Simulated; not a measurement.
Take PbTe in the rock salt structure (space group Fm-3m, No. 225) as the base.

```xyz
2
Lattice="0.0000 3.2847 3.2847 3.2847 0.0000 3.2847 3.2847 3.2847 0.0000" Properties=species:S:1:pos:R:3 pbc="T T T"
Te     3.2847     3.2847     3.2847
Pb     0.0000     0.0000     0.0000
```

Cartesian axes are those of the cell as printed.

Level of theory: Kohn–Sham DFT with the PBE functional, run with PAW and 420 eV plane waves, spin-orbit coupling left out.

It is then changed as follows: tensor shear ε_xy = +1.14 % (engineering shear γ = 0.0228); the atoms relax in the strained cell.

Predict the stress tensor and what it implies for the stiffness.

Stress of the strained cell less that of the base (GPa, compression positive):
```
   0.00   -0.32    0.00
  -0.32    0.00    0.00
   0.00    0.00    0.00
```

Then −Δσ/γ with γ = 2ε = 0.0228 gives relaxed-ion elastic constants: C66 ≈ 14 GPa.

Whether these cells are dynamically stable was not tested.
